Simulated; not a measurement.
## Band gap (eV)

Cell A: TiO2 (rutile, P4₂/mnm), 6 atoms in the cell; spin state with PBE: run without spin, k-point mesh 12×8×8 on the run's own vectors. Conventional cell: a = 4.643 Å, b = 4.643 Å, c = 2.964 Å, α = 90.00°, β = 90.00°, γ = 90.00°.

Cell B: TiO2 (Pbca), 24 atoms in the cell; spin state with PBE: run without spin, k-point mesh 7×6×4 on the run's own vectors. Conventional cell: a = 5.1698 Å, b = 9.2581 Å, c = 5.5047 Å, α = β = γ = 90.00°.

Cell C: TiO2 (anatase, I4₁/amd), 6 atoms in the cell; spin state with PBE: run without spin, k-point mesh 10×10×10 on the run's own vectors. Conventional cell: a = b = 3.799 Å, c = 9.698 Å, α = β = γ = 90.00°.

All numbers come from an electronic-structure code, plane waves with PAW, the program's default PAW set, cutoff 420 eV, 500 eV for r2SCAN. The structures are at rest with PBE; other levels are single points on them. Neutral cells; Fermi-Dirac smearing of at most 0.05 eV in the solids, energies taken to zero width. The lattices are those relaxed with PBE, so at other levels the solids can be strained, which adds to the spread. Larger cells are relaxed from a start prepared with the learned potential CHGNet, on a coarser mesh till forces fall under 0.03 eV/Å, which some starts already meet. Cells are local rest points, mostly with their start's symmetry. A dispersion term ran beside these levels; it doesn't touch the electrons. Gaps are highest filled to lowest empty Kohn-Sham level on the run's k-point mesh, states of defects and surfaces included; edges off the mesh make the true gap smaller, and under 0.08 eV counts as none.

```tsv
system	PBE	r2SCAN
A	1.86 (direct)	2.19 (direct)
B	2.40	(withheld)
C	2.14 (indirect)	(withheld)
```

### Question
Fill in the missing entries.

### Answer

- B, r2SCAN: 2.75
- C, r2SCAN: 2.51 (indirect)
